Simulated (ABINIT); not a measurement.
**Input and output of a self-consistent single point for Tl (P6_3/mmc, 4 atoms in the cell) (ABINIT)**

Method: PBE, norm-conserving pseudopotentials (PseudoDojo nc-sr-05 PBE standard) (plane waves; ABINIT 10.0.3).

The input file:

```
# Tl, PseudoDojo nc-sr-05 PBE standard
pp_dirpath "./"
pseudos "Tl.upf"
acell 3.4767109725 3.4767109725 11.1630830000 Angstrom
rprim
         1.0000000000    0.0000000737    0.0000000000
        -0.5000000639    0.8660253669    0.0000000000
         0.0000000000    0.0000000000    1.0000000000
natom 4
ntypat 1
znucl 81
typat 1 1 1 1
xred
         0.0000000000    0.0000000000    0.0000000000
         0.0000000000    0.0000000000    0.5000000000
         0.3333333333    0.6666666667    0.2500000000
         0.6666666667    0.3333333333    0.7500000000
ecut 30
occopt 7
tsmear 0.00183747
nband 34
kptopt 1
ngkpt 7 7 2
nshiftk 1
shiftk 0 0 0
nstep 80
tolvrs 1.0e-11
prtwf 0
prtden 0
prtvol 1
```

The program printed (abridged):

```
 Symmetries : space group P6_3/m m c (#194); Bravais hP (primitive hexag.)

 -outvars: echo values of preprocessed input variables --------
            acell      6.5700315812E+00  6.5700315812E+00  2.1095169669E+01 Bohr
             ecut      3.00000000E+01 Hartree
              ixc     -101130
         kptrlatt        7    0    0      0    7    0      0    0    2
          kptrlen      4.21903393E+01
            natom           4
            nband          34
            ngfft          36      36     108
             nkpt          16
            nstep          80
             nsym          24
           ntypat           1
           occopt           7
            rprim      1.0000000000E+00  7.3700000000E-08  0.0000000000E+00
                      -5.0000006390E-01  8.6602536690E-01  0.0000000000E+00
                       0.0000000000E+00  0.0000000000E+00  1.0000000000E+00
          spgroup         194
           tolvrs      1.00000000E-11
           tsmear      1.83747000E-03 Hartree
            typat      1  1  1  1
             xred      0.0000000000E+00  0.0000000000E+00 -5.5511151231E-17
                       0.0000000000E+00  0.0000000000E+00  5.0000000000E-01
                       3.3333333333E-01  6.6666666667E-01  2.5000000000E-01
                       6.6666666667E-01  3.3333333333E-01  7.5000000000E-01
            znucl       81.00000

== DATASET  1 ==================================================================

 Real(R)+Recip(G) space primitive vectors, cartesian coordinates (Bohr,Bohr^-1):
 R(1)=  6.5700316  0.0000005  0.0000000  G(1)=  0.1522063  0.0878763  0.0000000
 R(2)= -3.2850162  5.6898140  0.0000000  G(2)= -0.0000000  0.1757527  0.0000000
 R(3)=  0.0000000  0.0000000 21.0951697  G(3)=  0.0000000  0.0000000  0.0474042
 Unit cell volume ucvol=  7.8858510E+02 bohr^3
 Angles (23,13,12)=  9.00000000E+01  9.00000000E+01  1.20000000E+02 degrees

 getcut: wavevector=  0.0000  0.0000  0.0000  ngfft=  36  36 108
         ecut(hartree)=     30.000   => boxcut(ratio)=   2.07642

12 -101130 3 -1 2026                          pspcod,pspxc,lmax,lloc,mmax
     nproj     3     2     2     1

   6.07347932E+03                                ecore*ucvol(ha*bohr**3)

_setup2: Arith. and geom. avg. npw (full set) are    6186.888    6186.869

--- !BeginCycle
solver: {iscf: 7, nstep: 80, nline: 4, wfoptalg: 0, }
tolerances: {tolvrs: 1.00E-11, }
...

     iter   Etot(hartree)      deltaE(h)  residm     vres2
 ETOT  1  -240.56540406806    -2.406E+02 5.958E-01 2.091E+02
 ETOT  2  -242.21577828576    -1.650E+00 3.586E-02 2.360E+02
 ETOT  3  -242.26675696617    -5.098E-02 1.687E-02 2.882E+01
 ETOT  4  -242.27272451851    -5.968E-03 2.033E-03 3.216E+00
 ETOT  5  -242.27347316628    -7.486E-04 2.032E-03 4.358E-03
 ETOT  6  -242.27347457943    -1.413E-06 9.489E-04 6.296E-05
 ETOT  7  -242.27347455920     2.023E-08 8.633E-04 1.538E-04
 ETOT  8  -242.27347459245    -3.326E-08 4.775E-04 1.818E-06
 ETOT  9  -242.27347459283    -3.816E-10 3.217E-04 1.022E-07
 ETOT 10  -242.27347459286    -2.706E-11 1.596E-04 3.331E-10
 ETOT 11  -242.27347459287    -5.855E-12 9.966E-05 2.063E-12

 At SCF step   11       vres2   =  2.06E-12 < tolvrs=  1.00E-11 =>converged.

 Cartesian components of stress tensor (hartree/bohr^3)
  sigma(1 1)= -7.87248417E-05  sigma(3 2)=  0.00000000E+00
  sigma(2 2)= -7.87248409E-05  sigma(3 1)=  0.00000000E+00
  sigma(3 3)= -5.35228867E-05  sigma(2 1)=  8.26991850E-13

 ----iterations are completed or convergence reached----

 reduced coordinates (array xred) for    4 atoms
       0.000000000000      0.000000000000     -0.000000000000
       0.000000000000      0.000000000000      0.500000000000
       0.333333333333      0.666666666667      0.250000000000
       0.666666666667      0.333333333333      0.750000000000
 cartesian forces (eV/Angstrom) at end:
    1     -0.00000000000000    -0.00000000000000    -0.00000000000000
    2     -0.00000000000000    -0.00000000000000    -0.00000000000000
    3     -0.00000000000000     0.00000000000000     0.00000000000000
    4      0.00000000000000     0.00000000000000    -0.00000000000000
 frms,max,avg= 1.9669710E-26 4.6236415E-26   0.000E+00  0.000E+00  0.000E+00 e/A
 length scales=  6.570031581224  6.570031581224 21.095169668671 bohr
              =  3.476710972500  3.476710972500 11.163083000000 angstroms
 Fermi (or HOMO) energy (hartree) =   0.23255   Average Vxc (hartree)=  -0.38263
 Eigenvalues (hartree) for nkpt=  16  k points:
 kpt#   1, nband= 34, wtk=  0.01020, kpt=  0.0000  0.0000  0.0000 (reduced coord)
  -0.19557   -0.19134   -0.19080   -0.18863   -0.18863   -0.18849   -0.18849   -0.18818
  -0.18655   -0.18655   -0.18553   -0.18553   -0.18094   -0.18094   -0.17775   -0.17775
  -0.17512   -0.17512   -0.17084   -0.17084   -0.12638   -0.07552   -0.07502    0.04747
   0.13556    0.35559    0.35576    0.52649    0.52649    0.56147    0.56147    0.56194
   0.56194    0.60193
      occupation numbers for kpt#   1
   2.00000    2.00000    2.00000    2.00000    2.00000    2.00000    2.00000    2.00000
   2.00000    2.00000    2.00000    2.00000    2.00000    2.00000    2.00000    2.00000
   2.00000    2.00000    2.00000    2.00000    2.00000    2.00000    2.00000    2.00000
   2.00000    0.00000    0.00000    0.00000    0.00000    0.00000    0.00000    0.00000
   0.00000    0.00000
 prteigrs : prtvol=0 or 1, do not print more k-points.

--- !EnergyTerms
comment             : Components of total free energy in Hartree
kinetic             :  1.25434043668550E+02
hartree             :  4.15840271406742E+01
xc                  : -7.57856218510509E+01
Ewald energy        : -1.67725602971428E+02
psp_core            :  7.70174238956764E+00
local_psp           : -1.47390465364400E+02
non_local_psp       : -2.60912859702612E+01
internal            : -2.42273162958349E+02
'-kT*entropy'       : -3.11634516904135E-04
total_energy        : -2.42273474592866E+02
total_energy_eV     : -6.59259651624243E+03
band_energy         : -6.34648106156809E+00
...

-Cartesian components of stress tensor (GPa)         [Pressure=  2.0690E+00 GPa]
- sigma(1 1)= -2.31616442E+00  sigma(3 2)=  0.00000000E+00
- sigma(2 2)= -2.31616439E+00  sigma(3 1)=  0.00000000E+00
- sigma(3 3)= -1.57469743E+00  sigma(2 1)=  2.43309362E-08

 Calculation completed.
```

The run converged in 11 iterations.

The starting cell comes from a database of computed structures (which also holds hypothetical and non-ambient phases and stackings), without a prior relaxation at this level. Its lattice was rescaled by a random factor within 2.5 % of one.

Cost on one core of a shared machine: roughly 3 min.
